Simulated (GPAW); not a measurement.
A self-consistent single point of TiZn (P4mm, 2 atoms in the cell) with GPAW.

Method: PBEsol, LCAO dzp, GPAW PAW datasets PBEsol (made by gpaw-setup) run with GPAW 25.7.0.

```xyz
2
Lattice="3.1331 0.0000 0.0000 0.0000 3.1331 0.0000 0.0000 0.0000 3.1331" Properties=species:S:1:pos:R:3 pbc="T T T"
Ti     1.5666     1.5666     1.6166
Zn     0.0000     0.0000     0.0000
```

Reference input (self-consistent single point, DFT PBEsol, LCAO dzp, GPAW PAW datasets PBEsol (made by gpaw-setup)): mode = lcao; h = 0.18 Å; basis = dzp; xc = PBEsol; kpts = 5 5 5; mesh shift (steps) = 0 0 0; occupations.name = methfessel-paxton; occupations.width = 0.1 eV; occupations.order = 0; convergence.density = 1e-05 e/electron; symmetry.symmorphic = false; symmetry.tolerance = 0.0005. This run's input differs from it in these lines:

```diff
@@ -15,3 +15,3 @@
             xc='PBEsol',
-            kpts=(5, 5, 5),
+            kpts=(6, 6, 6),
             occupations={'name': 'methfessel-paxton', 'width': 0.1, 'order': 0},
```

Output, abridged:

```
     iter     time        total  log10-change:
                         energy   eigst   dens
iter:   1 --:--:--    -9.685915        c
iter:   2 --:--:--    -9.477195        c -1.30
iter:   3 --:--:--    -8.958461        c -1.34
iter:   4 --:--:--    -8.941853        c -1.81
iter:   5 --:--:--    -8.923751        c -1.95
iter:   6 --:--:--    -8.926348        c -2.95
iter:   7 --:--:--    -8.920256c       c -2.78
iter:   8 --:--:--    -8.919495c       c -2.82
iter:   9 --:--:--    -8.919424c       c -3.70
iter:  10 --:--:--    -8.919424c       c -3.97
iter:  11 --:--:--    -8.919423c       c -4.06
iter:  12 --:--:--    -8.919419c       c -4.12
iter:  13 --:--:--    -8.919420c       c -4.30
iter:  14 --:--:--    -8.919420c       c -4.46
iter:  15 --:--:--    -8.919419c       c -4.54
iter:  16 --:--:--    -8.919419c       c -5.09c
Converged after 16 iterations.

Dipole moment: (-0.498191, -0.498191, -0.402505) |e|*Ang

Energy contributions relative to reference atoms: (reference = -72020.493258)

Kinetic:         -8.394502
Potential:       +9.260788
External:        +0.000000
XC:              -9.990024
Entropy (-ST):   -0.000041
Local:           +0.204340
SIC:             +0.000000
--------------------------
Free energy:     -8.919440
Extrapolated:    -8.919419

Showing only first 2 kpts
 Kpt  Band  Eigenvalues  Occupancy
  0    10      7.32794    2.00000
  0    11      7.33412    2.00000
  0    12      9.55699    0.00000
  0    13      9.82412    0.00000

  1    10      6.86011    2.00000
  1    11      7.43213    2.00000
  1    12      8.93635    0.00000
  1    13      8.99169    0.00000

Fermi level: 7.88866

Gap: 0.499 eV
Transition (v -> c):
  (s=0, k=10, n=11, [0.42, 0.08, 0.25]) -> (s=0, k=15, n=12, [0.42, 0.42, 0.08])
Direct/indirect transitions are different
Direct gap: 0.523 eV
Transition at: (s=0, k=12, n=11, [0.42, 0.25, 0.08])
Energy (eV): -8.919419

Forces in eV/Ang:
  0 Ti    0.00000    0.00000   -0.25849
  1 Zn    0.00000    0.00000    0.26009
```

The run converged in 16 iterations. Against the reference run the free energy drops by 3.8 meV/atom, the largest force goes from 0.251 to 0.260 eV/Å and the gap on the mesh goes from 0.518 to 0.499 eV. That gap is no band gap: TiZn is a metal, and the coarse mesh misses the k-points where bands meet the Fermi level. The mesh also changes in more than its density: GPAW's even 6 × 6 × 6 mesh is shifted by half a step off Γ, while the 5 × 5 × 5 mesh contains Γ.

The starting cell comes from a database of computed structures (which also holds hypothetical and non-ambient phases and stackings), without a prior relaxation at this level. Its lattice was rescaled by up to half a per cent. One atom was moved a little off its site on purpose. Values carry the incompleteness of an atom-centred basis.

Cost on one core of a shared machine: roughly 5 min.
